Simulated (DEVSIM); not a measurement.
Device: TiN/AlN/p-Si capacitor, at 350 K.

```csv
layer (left to right),material,thickness (nm),Na (cm⁻³)
1,AlN,29.0,-
2,Si,6100,8.9e15
```

Metal gate on the left, work function 4.7 eV. Fixed charge at the semiconductor interface -1.7e11 cm⁻² (in units of +e); no interface traps.

Constants are typed, rounded textbook-type inputs, not results; the design itself was drawn at random and stands for no fabricated device. Values at 300 K; Nc and Nv go as T^1.5, mobilities as T to minus their exponent, the gap by Varshni's rule with the affinity fixed.

```
parameter         AlN        Si
----------------  ---  --------
gap (eV)          6.1     1.124
affinity (eV)     1.9      4.05
permittivity      8.5      11.7
Nc (cm⁻³)           -   2.86e19
Nv (cm⁻³)           -    3.1e19
Varshni α (eV/K)    -  0.000473
Varshni β (K)       -       636
```

Simulated with DEVSIM: 1D Poisson equation in equilibrium, Boltzmann statistics, complete ionisation; no quantum confinement or tunnelling. Metal contacts follow the ideal Schottky-Mott rule: no Fermi-level pinning, no interface dipoles.

Task: Tabulate band edges, carrier densities and field at 2.4 V on the gate.

Result: Energies count from the Fermi level of the right contact; mesh points crowd at the junctions.

| x (μm) | Ec (eV) | Ev (eV) | n (cm⁻³) | p (cm⁻³) | field (V/cm) |
|---|---|---|---|---|---|
| 0.000 | 0.400 | -5.700 | < 1e2 | < 1e2 | 610000 |
| 0.001667 | 0.502 | -5.598 | < 1e2 | < 1e2 | 610000 |
| 0.005746 | 0.751 | -5.349 | < 1e2 | < 1e2 | 610000 |
| 0.01450 | 1.286 | -4.814 | < 1e2 | < 1e2 | 610000 |
| 0.02528 | 1.944 | -4.156 | < 1e2 | < 1e2 | 610000 |
| 0.02812 | 2.117 | -3.983 | < 1e2 | < 1e2 | 610000 |
| 0.02941 | 0.036 | -1.075 | 1.1e19 | 13000 | 320000 |
| 0.03336 | 0.106 | -1.005 | 1.1e18 | 130000 | 110000 |
| 0.04161 | 0.167 | -0.944 | 1.4e17 | 1000000 | 56000 |
| 0.06341 | 0.265 | -0.846 | 5.5e15 | 2.6e7 | 40000 |
| 0.1167 | 0.456 | -0.655 | 9.9e12 | 1.4e10 | 32000 |
| 0.3390 | 0.836 | -0.275 | 3.3e7 | 4.3e15 | 4200 |
| 0.8048 | 0.858 | -0.253 | 1.6e7 | 8.9e15 | ≈ 0 |
| 1.968 | 0.858 | -0.253 | 1.6e7 | 8.9e15 | ≈ 0 |
| 4.731 | 0.858 | -0.253 | 1.6e7 | 8.9e15 | ≈ 0 |
| 5.570 | 0.858 | -0.253 | 1.6e7 | 8.9e15 | ≈ 0 |
| 5.913 | 0.858 | -0.253 | 1.6e7 | 8.9e15 | ≈ 0 |
| 6.043 | 0.858 | -0.253 | 1.6e7 | 8.9e15 | ≈ 0 |
| 6.105 | 0.858 | -0.253 | 1.6e7 | 8.9e15 | ≈ 0 |
| 6.120 | 0.858 | -0.253 | 1.6e7 | 8.9e15 | ≈ 0 |
| 6.126 | 0.858 | -0.253 | 1.6e7 | 8.9e15 | ≈ 0 |
| 6.129 | 0.858 | -0.253 | 1.6e7 | 8.9e15 | ≈ 0 |
